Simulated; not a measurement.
**Evanescent states of GaSe (P6_3/mmc, 8 atoms a cell, 24.5 Å³ an atom) along the normal of (100)**

These are r2SCAN (plane waves, PAW) values and carry that method's errors.

No gap correction and no spin-orbit coupling.

Energies count from the valence-band top; κ is the least over a 8×2 mesh across the current.

| E (eV) | κ (1/Å) | where |
|---|---|---|
| 0.04 | 0.122 | Γ |
| 0.12 | 0.146 | Γ |
| 0.20 | 0.145 | Γ |
| 0.28 | 0.144 | Γ |
| 0.36 | [?] | Γ |
| 0.44 | [?] | Γ |
| 0.52 | [?] | Γ |
| 0.60 | [?] | Γ |
| 0.68 | [?] | Γ |
| 0.76 | [?] | Γ |
| 0.84 | [?] | Γ |
| 0.92 | [?] | Γ |
| 1.00 | [?] | Γ |
| 1.08 | 0.093 | Γ |
| 1.16 | 0.081 | Γ |
| 1.24 | 0.064 | Γ |
| 1.32 | 0.038 | Γ |

### Question
Complete the blanks.

### Answer

- 0.36, κ (1/Å): 0.143
- 0.44, κ (1/Å): 0.140
- 0.52, κ (1/Å): 0.138
- 0.60, κ (1/Å): 0.134
- 0.68, κ (1/Å): 0.130
- 0.76, κ (1/Å): 0.125
- 0.84, κ (1/Å): 0.119
- 0.92, κ (1/Å): 0.112
- 1.00, κ (1/Å): 0.104
